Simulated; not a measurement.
A self-consistent single point of Sn (Imma, 2 atoms in the cell) with the unnamed code

Method of the run: PBE (plane waves, PAW; the unnamed code).

Input as run:

Unnamed-code input:
```yaml
# Sn
crystal:
  lattice:
    - [-2.92374500, 2.92374500, 1.59477000]
    - [2.92374500, -2.92374500, 1.59477000]
    - [2.92374500, 2.92374500, -1.59477000]
  atoms:
    - { symbol: Sn, position: [0.26567600, 0.76567600, 0.50000000] }
    - { symbol: Sn, position: [0.00000000, 0.00000000, 0.00000000] }
basis:
  ecutwfc: 420.0 eV
kpoints:
  mp_grid: { grid: [8, 8, 8] }
hamiltonian:
  xc: pbe
  pseudopotentials: { kind: paw }
scf:
  occupations: { method: gaussian, width: 0.1 eV }
output:
  forces: true
  eigenvalues: true
  stress: true
```

Output, abridged:

```
WARN dft: RAYON_NUM_THREADS=1 ignored (pool sized by the plan → 1); use --threads N
Pseudopotentials: kind: paw
Pseudopotential: Sn, paw, valence charge 14
Crystal: 2 atoms, lattice volume = 54.530 Å³
Basis set: ecut = 420 eV, 1109 PW (Γ), exchange–correlation on 60×60×60 points (8 copies of the dense FFT grid, shifted against one another)
Bands: 18, of which v1, the nominal top of the filled ones, is band 14 counted from 1 (13 counted from 0)
Symmetry: 8 space group operations
Space group: Imma (ITA 74), of the structure as read, at distance tolerance 3.8e-5 Å
k-points: 95 of 512
Initial density: superposition of atomic densities (neutral atoms: chi_scale 0, normalization atom), corrected by the library's trained network
Initial wavefunctions: pseudopotential atomic-orbital guess
Eigensolver: davidson
Functional: x = pbe(κ = 0.804, μ = 0.2195149727645171), c = pbe(β = 0.06672455060314922)
SCF iter   1: F=—  HF=-12048.315842 eV  |F-HF|=—  |Δ(HF+E_count)|=         —  Δρ=1.19e-3  dr2=6.12e-4  ethr=1.77e-3  ⟨swp⟩=5.6  Hψ=8486  notcnv=0
all-band conjugate gradients solve this SCF's bands
preconditioner: auto → Kerker (q_TF=auto, 2.441 Å⁻¹)
SCF iter   2: F=—  HF=-12048.314788 eV  |F-HF|=—  |Δ(HF+E_count)|=   1.05e-3  Δρ=7.40e-4  dr2=2.93e-4  ethr=2.19e-6  ⟨swp⟩=2.0  Hψ=3716  notcnv=0
SCF iter   3: F=—  HF=-12048.314753 eV  |F-HF|=—  |Δ(HF+E_count)|=   3.54e-5  Δρ=3.70e-4  dr2=7.84e-5  ethr=1.04e-6  ⟨swp⟩=2.1  Hψ=3037  notcnv=0
SCF iter   4: F=—  HF=-12048.314762 eV  |F-HF|=—  |Δ(HF+E_count)|=   8.97e-6  Δρ=1.57e-4  dr2=7.84e-6  ethr=2.80e-7  ⟨swp⟩=2.1  Hψ=2933  notcnv=0
SCF iter   5: F=—  HF=-12048.314755 eV  |F-HF|=—  |Δ(HF+E_count)|=   6.18e-6  Δρ=5.35e-5  dr2=9.05e-7  ethr=2.80e-8  ⟨swp⟩=2.0  Hψ=2838  notcnv=0
SCF iter   6: F=-12048.314755 eV  HF=-12048.314755 eV  |F-HF|=3.23e-8  |Δ(HF+E_count)|=   5.60e-7  Δρ=8.78e-6  dr2=2.53e-8  ethr=3.57e-10  ⟨swp⟩=3.7  Hψ=8054  notcnv=0
SCF 1 converged in 6 iterations: F = -12048.314755 eV  dr2 = 2.53e-8
SCF converged after 6 iterations
Free energy (F): -12048.314755 eV
Harris-Foulkes:  -12048.314755 eV  (|F-HF|=3.23e-8)
Internal energy: -12048.308940 eV  (E = F + TS)
E sigma→0 (E₀):  -12048.311847 eV
Entropy (-TS):   -0.005815 eV (-2.908 meV/atom)
Fermi energy:    10.654878 eV
--- Per-component energies (eV) ---
  E_band       = -165.808146
  E_kinetic    = 373.425797
  E_local      = -1706.144995  (includes V_loc(G=0)·N_el)
  E_nonlocal   = -64.722508
  E_hartree    = 1067.107368
  E_xc         = -765.304062
  E_vxc        = -192.340459  (∫ρ·V_xc dr)
  E_paw        = -8272.433650  (= ΣΔE_a)
  E_vpaw       = -710.232331  (= ΣTr[D̂ρ^β])
  E_aug_tail   = -0.000001  (compensation charges beyond the density's cutoff)
  E_ewald      = -2680.236888
  E_smearing   = -0.005815  (= −TS)
  E_closure    = -0.000000  (closes the sum)
  Σ components = -12048.314755   (vs F -12048.314755, Δ=0.00e0)
--- Forces (eV/Å), atoms counted from 1 ---
  atom   1  Sn     0.00000000     0.00000000    -0.02350920
  atom   2  Sn     0.00000000     0.00000000     0.02350920
  max |Σ_I F_I| component: 3.47e-18 eV/Å
--- Stress (GPa, compression-positive) ---
        1.158158       0.000000       0.000000
        0.000000       2.256544       0.000000
        0.000000       0.000000       3.148191
  P = ⅓ Tr σ = 2.1876 GPa (21.876 kbar)
  The stress holds the Pulay correction. Without it, at fixed plane waves, as pw.x and ABINIT print it: P = 2.1548 GPa
--- Band table (eV; the first three rows and the last of 95) ---
  k-point 0: bands = ["-10.9863", "-10.8928", "-10.8606", "-10.8395", "-10.7050", "-10.6931", "-10.6873", "-10.6780", "-10.6036", "-10.4944", "-0.4257", "7.0424", "8.6904", "8.7290", "13.6542", "16.8497", "16.9258", "17.4701"]
  k-point 1: bands = ["-10.9735", "-10.8950", "-10.8503", "-10.8472", "-10.7059", "-10.6884", "-10.6858", "-10.6747", "-10.6111", "-10.5072", "-0.2853", "6.0235", "8.8764", "9.4651", "14.3032", "15.7757", "16.1580", "17.3832"]
  k-point 2: bands = ["-10.9372", "-10.8989", "-10.8658", "-10.8198", "-10.7236", "-10.6787", "-10.6741", "-10.6656", "-10.6313", "-10.5405", "0.1358", "4.4819", "9.3715", "10.3907", "14.1589", "14.7861", "16.0708", "17.0172"]
  k-point 94: bands = ["-10.9186", "-10.8984", "-10.7305", "-10.7171", "-10.7085", "-10.7070", "-10.7005", "-10.6870", "-10.6861", "-10.6752", "3.1305", "3.1551", "5.8813", "5.8983", "15.5276", "15.8299", "20.0131", "20.0662"]
```

The run converged in 6 iterations.

The starting cell has typed, rounded lattice constants, without a prior relaxation at this level. Its lattice was rescaled by up to half a per cent. One atom was moved a little off its site on purpose. The unnamed code's pressure includes its estimate of the finite-basis (Pulay) stress.
